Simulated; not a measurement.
PbTiO3: response to strain

Base system: PbTiO$_{3}$ (space group P4mm, No. 99).

```cif
data_O3PbTi
_chemical_formula_sum 'Ti1 Pb1 O3'
_space_group_name_H-M_alt 'P 1'
_space_group_IT_number 1
_cell_length_a 3.84192
_cell_length_b 3.84192
_cell_length_c 4.48707
_cell_angle_alpha 90.000
_cell_angle_beta 90.000
_cell_angle_gamma 90.000
loop_
_space_group_symop_operation_xyz
  'x, y, z'
loop_
_atom_site_label
_atom_site_type_symbol
_atom_site_fract_x
_atom_site_fract_y
_atom_site_fract_z
_atom_site_occupancy
Ti1 Ti 0.50000 0.50000 0.47506 1
Pb1 Pb 0.00000 0.00000 0.02361 1
O1 O 0.50000 0.50000 0.86311 1
O2 O 0.50000 0.00000 0.37211 1
O3 O 0.00000 0.50000 0.37211 1
```

Strains are applied to the cell and any free atomic positions relax.

All numbers come from r2SCAN/PAW, without spin-orbit coupling.

Notes on the quantities. energy relative to the base: free energy F.

```tsv
isotropic strain (%)	energy relative to the base (meV/atom)
-5.06	128.5
0	0.0
2.31	18.7
5.26	?
5.83	100.7
```

Problem. Fit ΔE = Aε² + Bε³ (ε in %) to the rows shown and predict the withheld row.

Solution. Least squares on the printed values gives A = 4.06 and B = -0.19 meV/atom (largest residual 0.6 meV/atom); this predicts 84.9 meV/atom, and the run gives 84.1 meV/atom, 0.8 lower.

No phonon test of stability was made. All final runs are without spin polarisation.
